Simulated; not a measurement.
Starting structure for Cu on the 1x1 (110) surface of bcc Mo, one in a 1x1 cell, started at the site 'bridge Mo-Mo (span 3.2 Å)'.

```xyz
5
Lattice="2.7373 0.0000 0.0000 -0.9124 2.5808 0.0000 0.0000 0.0000 26.0000" Properties=species:S:1:pos:R:3 pbc="T T T"
Mo     0.9124     1.2904     9.7315
Mo     0.0000     0.0000    11.8730
Mo     0.9124     1.2904    14.1270
Mo     0.0000     0.0000    16.2685
Cu     0.9124     1.2904    18.7485
```

Calculation: PBE (plane waves to 420 eV, PAW).

Slab: 5 atoms, 6.5 Å thick at the start under the adsorbate (thin: gaps and levels are the slab's own); k 12x12x1, smearing 0.1 eV, dipole-corrected; 2 atoms held, the rest relaxed; symmetry of the start imposed; no spin, no spin-orbit, no U, no dispersion correction. Held atoms (counted from 1): 1, 2.

**Question.** Which atoms move most when this structure relaxes, how far, and what energy is gained?

**Answer.** the energy falls by 0.29 eV. At the end it is bonded to 4 Mo. In PBE it is, or lies within 0.03 eV of, the lowest of the starts that converged. Moves over a fifth of the largest (Å, atoms counted from 1):

```csv
atom,Δx,Δy,Δz
Cu5,0.00,0.00,-0.38
```

Path of the relaxation:

| step | E − E_final (eV) | largest force component (eV/Å) |
|---|---|---|
| 1 | 0.291 | 1.233 |
| 2 | 0.039 | 0.431 |
| 3 | 0.001 | 0.071 |
| 4 | 0.000 | 0.016 |
